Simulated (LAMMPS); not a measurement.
Consider a symmetric tilt boundary about [001] in Cu (fcc), boundary plane (410) in molecular dynamics.

Computed with classical MD, pair style eam/alloy, file CuNi.eam.alloy (LAMMPS).

Σ17, energy 0.90 J/m² at 0 K; heated in steps, 60 ps sampled at each, free outer surfaces; steps at which the grains lost their order are left out.

| T (K) | disordered width (Å) | disordered share in the grains |
|---|---|---|
| 679 | 1.6 | 0.00 |
| 951 | 3.9 | 0.00 |
| 1086 | ? | 0.00 |
| 1222 | ? | 0.02 |

Question: Fill in the missing entries.

Answer: 
- 1222, disordered width (Å): 5.6
- 1086, disordered width (Å): 5.6
